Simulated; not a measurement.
(GaP)2/(AlAs)6 wurtzite (10-10) superlattice on AlAs (GaP and AlAs held in this type, which need not be the stable form), space group Pmc2_1.

```xyz
32
Lattice="4.0421 0.0000 0.0000 0.0000 6.6429 0.0000 0.0000 0.0000 27.5826" Properties=species:S:1:pos:R:3 pbc="T T T"
Ga     0.0000     0.0696     0.0118
P      0.0000     2.5210     0.0005
Ga     2.0210     3.3789     1.0662
P      2.0210     5.8489     1.0621
Ga     2.0210     0.0575     3.2973
P      2.0210     2.5274     3.3014
Ga     0.0000     3.3910     4.3517
P      0.0000     5.8425     4.3630
Al     0.0000    -0.0211     6.6163
As     0.0000     2.4790     6.6653
Al     2.0210     3.3139     7.8239
As     2.0210     5.8019     7.7955
Al     2.0210    -0.0100    10.1328
As     2.0210     2.4770    10.1540
Al     0.0000     3.3117    11.3160
As     0.0000     5.7995    11.3001
Al     0.0000    -0.0089    13.6344
As     0.0000     2.4788    13.6482
Al     2.0210     3.3128    14.8125
As     2.0210     5.8006    14.8004
Al     2.0210    -0.0086    17.1337
As     2.0210     2.4791    17.1457
Al     0.0000     3.3126    18.3117
As     0.0000     5.8002    18.2979
Al     0.0000    -0.0097    20.6301
As     0.0000     2.4780    20.6460
Al     2.0210     3.3114    21.8133
As     2.0210     5.7985    21.7922
Al     2.0210    -0.0076    24.1222
As     2.0210     2.4804    24.1506
Al     0.0000     3.3004    25.3299
As     0.0000     5.8005    25.2808
```

Level of theory: PBE (plane waves to 420 eV, PAW). No spin–orbit coupling; PBE gaps are too small against experiment. Its k-point mesh 6×4×1, Fermi–Dirac width 0.01 eV.

### Question
List the levels next to the gap at Γ of this cell's own (folded) zone, from the top of the valence band (the table ends after a fixed count of bands, which can cut a degenerate set).

### Answer
```json
[
 {"band": "v4", "E − E_v (eV)": "-0.195"},
 {"band": "v3", "E − E_v (eV)": "-0.182"},
 {"band": "v2", "E − E_v (eV)": "-0.053"},
 {"band": "v1", "E − E_v (eV)": "0.000"},
 {"band": "c1", "E − E_v (eV)": "1.357"},
 {"band": "c2", "E − E_v (eV)": "1.430"},
 {"band": "c3", "E − E_v (eV)": "1.432"},
 {"band": "c4", "E − E_v (eV)": "1.794"}
]
```
